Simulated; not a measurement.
The reference is ZrS₂ in the CdI2 type structure (space group P-3m1, No. 164; a = 3.674 Å, c = 5.860 Å; layered, stacked along the Cartesian z axis). Axes: x lies along a and z along c of the hexagonal cell.

Structures relaxed with r2SCAN+rVV10 (plane waves to 500 eV, PAW, scalar-relativistic without spin-orbit coupling).

Base:

Simulated powder pattern, Mo Kα, λ = 0.71073 Å (kinematic, ideal powder, no thermal factors, no anomalous dispersion; the 10 strongest lines at most, above 2 %, up to 2θ = 40°):

```tsv
2θ (°)	I/Imax (%)	hkl
6.95	74	(001)
12.82	20	(100)
14.60	100	(011)
18.98	66	(012)
22.31	32	(110)
23.39	21	(111)
24.65	24	(103)
26.76	18	(201)
29.45	18	(202)
37.25	17	(122)
```

The change: biaxial strain +0.55 %, plane normal [001], relaxed out of plane (Cartesian); in-plane vectors clamped, the third vector and the atoms free.

After the change:

Simulated powder pattern, Mo Kα, λ = 0.71073 Å (kinematic, ideal powder, no thermal factors, no anomalous dispersion; the 10 strongest lines at most, above 2 %, up to 2θ = 40°):

```csv
2θ (°),I/Imax (%),hkl
6.97,74,(001)
12.75,20,(100)
14.55,100,(011)
18.96,66,(012)
22.18,33,(110)
23.28,21,(111)
24.66,24,(103)
26.63,18,(201)
29.34,18,(202)
37.09,17,(122)
```

The indices refer to the base's conventional cell; one index is shown for lines that coincide.

Whether these cells are dynamically stable was not tested.

The program is an electronic-structure code.
